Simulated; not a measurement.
# (Si,Sn): SnSi

A 32-atom cell of (Si,Sn) started in the hexagonal diamond (lonsdaleite) structure, site fractions Si 0.500, Sn 0.500, short-range order 0.00 among the nearest mixed sites of the first mixed sublattice (0 is random, a negative value favours unlike neighbours), space group P1 at the end.

The mixing enthalpy is taken against the end members in the hexagonal diamond (lonsdaleite) type (which need not be the stable form of every end member), relaxed in the same cell and mesh.

Levels used, each named beside its values: PBE (plane waves to 420 eV, PAW); PBE with spin-orbit coupling (plane waves to 420 eV, PAW). Geometries and values that name no level are of the first. Values not marked SOC have no spin–orbit coupling. Its k-point mesh 3×3×3, Fermi–Dirac width 0.01 eV.

The volume per atom comes out as 27.57 Å³ and the Si–Sn bonds (within 1.22 times the sum of covalent radii) comes out as 2.627 Å on average, from 2.575 to 2.694 (32). The Sn–Sn bonds (within 1.22 times the sum of covalent radii) comes out as 2.810 Å on average, from 2.776 to 2.857 (16). The Si–Si bonds (within 1.22 times the sum of covalent radii) comes out as 2.438 Å on average, from 2.356 to 2.562 (16) and the mixing enthalpy per site of the mixed sublattice is 140 meV. The departure of the mean lattice parameter from Vegard's line comes out as -0.3 % and the PBE gap on the 3×3×3 mesh is 0.08 eV. The PBE+SOC gap on the same mesh and at the same geometry is 0.15 eV. Both are upper bounds, since the band edges may lie between the mesh points.

```
CELL_PARAMETERS angstrom
     -0.00846    -7.37665    -7.02152
      0.02545     7.38890    -7.03435
      8.49393     0.01290     7.01791
ATOMIC_POSITIONS crystal
  Si 0.67293 0.50598 0.25609
  Sn 0.29785 0.65888 0.99533
  Si 0.82177 0.12308 0.00062
  Si 0.42691 0.24376 0.73779
  Si 0.55795 0.89736 0.51960
  Sn 0.03984 0.37073 0.47917
  Si 0.17968 0.01559 0.24993
  Si 0.92260 0.77650 0.75884
  Si 0.43976 0.10212 0.49860
  Si 0.06915 0.21850 0.23564
  Sn 0.58749 0.74775 0.26667
  Si 0.17172 0.87873 0.99779
  Sn 0.33987 0.48502 0.73784
  Si 0.81181 0.97916 0.75504
  Sn 0.94688 0.63392 0.50637
  Sn 0.69549 0.34772 0.00456
  Si 0.61670 0.27604 0.50298
  Sn 0.25851 0.43811 0.27197
  Si 0.77718 0.91424 0.24721
  Sn 0.37417 0.04217 0.98705
  Si 0.50705 0.67851 0.72604
  Sn 0.00746 0.15307 0.74902
  Sn 0.15329 0.82546 0.50170
  Sn 0.87802 0.57692 0.01657
  Sn 0.49862 0.32205 0.26874
  Sn 0.11047 0.45227 0.99935
  Sn 0.62883 0.93223 0.99505
  Si 0.25344 0.08883 0.75131
  Si 0.38297 0.71868 0.51300
  Sn 0.83993 0.17682 0.48434
  Si 0.00263 0.85405 0.25718
  Sn 0.72903 0.56575 0.72860
```
